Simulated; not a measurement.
Start of a relaxation of (Li,Zn)(Nb,Ti)O3 alloy cell LiNbTiZnO6 (LiNbO3 type start), prepared with a machine-learned potential:

```yaml
crystal:
  lattice:
    - [2.60217, -4.50710, 0.00000]
    - [2.58309, 1.49135, 4.66329]
    - [-5.22016, -3.01386, 4.70321]
  atoms:
    - { symbol: Zn, position: [0.99490, 0.42371, 0.72093] }
    - { symbol: Li, position: [0.50492, 0.95590, 0.21767] }
    - { symbol: Zn, position: [0.00510, 0.42371, 0.22093] }
    - { symbol: Li, position: [0.49509, 0.95590, 0.71767] }
    - { symbol: Ti, position: [0.99534, 0.99403, 0.99755] }
    - { symbol: Nb, position: [0.50714, 0.51406, 0.49780] }
    - { symbol: Ti, position: [0.00466, 0.99403, 0.49755] }
    - { symbol: Nb, position: [0.49286, 0.51406, 0.99780] }
    - { symbol: O, position: [0.69803, 0.23222, 0.58520] }
    - { symbol: O, position: [0.19024, 0.71909, 0.08868] }
    - { symbol: O, position: [0.18067, 0.34914, 0.46147] }
    - { symbol: O, position: [0.68262, 0.84859, 0.96261] }
    - { symbol: O, position: [0.11539, 0.04964, 0.77169] }
    - { symbol: O, position: [0.63713, 0.54522, 0.26219] }
    - { symbol: O, position: [0.80976, 0.71909, 0.58868] }
    - { symbol: O, position: [0.30197, 0.23222, 0.08520] }
    - { symbol: O, position: [0.31738, 0.84859, 0.46261] }
    - { symbol: O, position: [0.81933, 0.34914, 0.96147] }
    - { symbol: O, position: [0.88461, 0.04964, 0.27169] }
    - { symbol: O, position: [0.36287, 0.54522, 0.76219] }
```

Level of theory: PBE (plane waves to 420 eV, PAW). No spin–orbit coupling; the runs are not spin-polarised. Its k-point mesh 4×4×3, Fermi–Dirac width 0.01 eV.

Held fixed: nothing of the cell; free forces relaxed under 0.03 eV/Å.

Q: What does it relax into, and how much energy is released?

A: The energy falls by 0.083 eV, and the end has space group Pc, which the start had and the run cannot lower.

```yaml
crystal:
  lattice:
    - [2.57690, -4.46332, 0.00000]
    - [2.54785, 1.47100, 4.64612]
    - [-5.23063, -3.01990, 4.74621]
  atoms:
    - { symbol: Zn, position: [0.99364, 0.41969, 0.72021] }
    - { symbol: Li, position: [0.50288, 0.95989, 0.21800] }
    - { symbol: Zn, position: [0.00636, 0.41969, 0.22021] }
    - { symbol: Li, position: [0.49712, 0.95989, 0.71800] }
    - { symbol: Ti, position: [0.99957, 0.99413, 0.99814] }
    - { symbol: Nb, position: [0.50458, 0.51792, 0.49350] }
    - { symbol: Ti, position: [0.00043, 0.99413, 0.49814] }
    - { symbol: Nb, position: [0.49542, 0.51792, 0.99350] }
    - { symbol: O, position: [0.69621, 0.23377, 0.58488] }
    - { symbol: O, position: [0.18852, 0.71926, 0.08942] }
    - { symbol: O, position: [0.18391, 0.35059, 0.46003] }
    - { symbol: O, position: [0.67848, 0.84883, 0.96378] }
    - { symbol: O, position: [0.11790, 0.04625, 0.77347] }
    - { symbol: O, position: [0.63646, 0.54128, 0.26436] }
    - { symbol: O, position: [0.81148, 0.71926, 0.58942] }
    - { symbol: O, position: [0.30379, 0.23377, 0.08488] }
    - { symbol: O, position: [0.32152, 0.84883, 0.46378] }
    - { symbol: O, position: [0.81609, 0.35059, 0.96003] }
    - { symbol: O, position: [0.88210, 0.04625, 0.27347] }
    - { symbol: O, position: [0.36354, 0.54128, 0.76436] }
```
